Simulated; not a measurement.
The reference is ZnSnP$_{2}$ in the chalcopyrite structure (space group I-42d, No. 122; a = 5.702 Å, c = 11.436 Å). Axes: x, y, z lie along a, b, c of the conventional cell.

(Cell as relaxed with PBE.)

Levels (PAW): PBE (420 eV, spin-orbit coupling left out); r2SCAN (500 eV, no spin-orbit coupling).

Each level relaxes its own structure.

```
base                      PBE    r2SCAN
-------------------  --------  --------
volume per atom      23.24 Å³  22.60 Å³
lattice parameter a   5.702 Å   5.650 Å
band gap              0.68 eV   1.25 eV
```

It is then changed as follows: the symmetric strain tensor [0.0060 -0.0106 0.0058; -0.0106 0.0050 -0.0149; 0.0058 -0.0149 -0.0182], atoms relaxed at fixed cell.

```tsv
quantity	PBE	r2SCAN
valence-band top at Γ (three highest levels, from the VBM)	0.00, -0.12, -0.30 eV	0.00, -0.13, -0.32 eV
valley order (the lowest conduction-band minima on the path, energy above the VBM, named in the base's zone)	Γ 0.56 eV; X (1/2, 1/2, 0) 0.79 eV; X (0, 0, 1/2) 0.84 eV; M (1/2, 1/2, 1/2) 1.12 eV	Γ 1.11 eV; X (1/2, 1/2, 0) 1.15 eV; X (0, 0, 1/2) 1.21 eV; M (1/2, 1/2, 1/2) 1.31 eV
energy relative to the base (free energy F)	+7.2 meV/atom	+7.9 meV/atom
```

Both order the valleys alike; PBE's energy relative to the base lies 0.7 meV/atom below r2SCAN's. Neither level is exact; r2SCAN is the comparison here, not a measurement.

Whether these cells are dynamically stable was not tested.
